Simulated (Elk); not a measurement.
## Several settings converged on Rb (Im-3m, 1 atom in the cell)

```xyz
1
Lattice="-2.8335 2.8335 2.8335 2.8335 -2.8335 2.8335 2.8335 2.8335 -2.8335" Properties=species:S:1:pos:R:3 pbc="T T T"
Rb     0.0000     0.0000     0.0000
```

Base method: LDA (PW92), all-electron FP-LAPW, Elk's shipped species files, APW+lo basis with extra local orbitals (Elk).

Base settings: xctype = 3; rgkmax = 8; stype = 3; swidth = 0.00367493 Ha; ngridk = 4 4 4; gmaxvr = 14 1/bohr; nxlo = 2; lorbcnd = true; lmaxi = 3.

**The k-point mesh at a smearing width of 0.02 eV**

In this ladder: swidth = 0.000734986 Ha.

Only quantities that move along the ladder and can be compared are tabulated.

```csv
ngridk,free energy less the last step's (meV/atom)
3 3 3,-85.27
4 4 4,64.98
5 5 5,-1.21
6 6 6,18.11
8 8 8,6.35
9 9 9,-2.12
11 11 11,-1.69
13 13 13,-0.10
16 16 16,0.00
```

Coarsest ngridk that holds the free energy within 1 meV/atom of the last step, with all finer ones: 13 13 13; the step before is off by 1.7 meV/atom.

**The width of Fermi-Dirac smearing**

In this ladder: ngridk = 7 7 7.

Narrow widths need finer meshes than wide ones, so the last steps can hold mesh noise.

Only quantities that move along the ladder and can be compared are tabulated; pressure and forces are left out, as mesh noise rules them at narrow widths.

| swidth | free energy less the last step's (meV/atom) | energy extrapolated to zero width less the last step's (meV/atom) |
|---|---|---|
| 0.0367493 Ha | -1299.12 | -158.50 |
| 0.0183747 Ha | -353.26 | -8.80 |
| 0.0110248 Ha | -126.15 | -0.68 |
| 0.00734986 Ha | -54.18 | -0.68 |
| 0.00183747 Ha | 0.00 | 0.00 |

Widest swidth that holds the free energy within 5 meV/atom: not settled: the last two steps still differ by 54 meV/atom, over half the tolerance, so the ladder does not show it.

Widest swidth that holds the energy extrapolated to zero width within 2 meV/atom of the last step, with all finer ones: 0.0110248 Ha; the step before is off by 8.8 meV/atom.

The extrapolation to zero width removes most of the smearing's effect on the energy.

On the base run: the starting cell has typed, rounded lattice constants, without a prior relaxation at this level. Its lattice was rescaled by up to half a per cent. Values depend on the basis (sphere radii, cutoffs, local orbitals), which need not be converged.

Left out of this page: 2 runs of the series outside the window shown, repeating another row's setting, or not comparable.
